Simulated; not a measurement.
## Response to strain in PbSe

Consider PbSe in the rock salt structure (space group Fm-3m, No. 225; a = 6.1780 Å). Axes: x, y, z lie along the cube axes.

Strains are applied to the cell and any free atomic positions relax; under biaxial strain the out-of-plane vector relaxes too.

Calculations: r2SCAN, no SOC.

Candidates:
(a) biaxial strain −1.25 %, plane normal [111], relaxed out of plane
(b) biaxial strain −2.08 %, plane normal [111], relaxed out of plane
(c) biaxial strain −1.67 %, plane normal [111], relaxed out of plane

Notes on the quantities. energy relative to the base: free energy F.

Task: Order them by energy relative to the base, highest first.

Result: (b) biaxial strain −2.08 %, plane normal [111], relaxed out of plane (+6.1 meV/atom), (c) biaxial strain −1.67 %, plane normal [111], relaxed out of plane (+3.9 meV/atom), (a) biaxial strain −1.25 %, plane normal [111], relaxed out of plane (+2.2 meV/atom)

Whether these cells are dynamically stable was not tested.
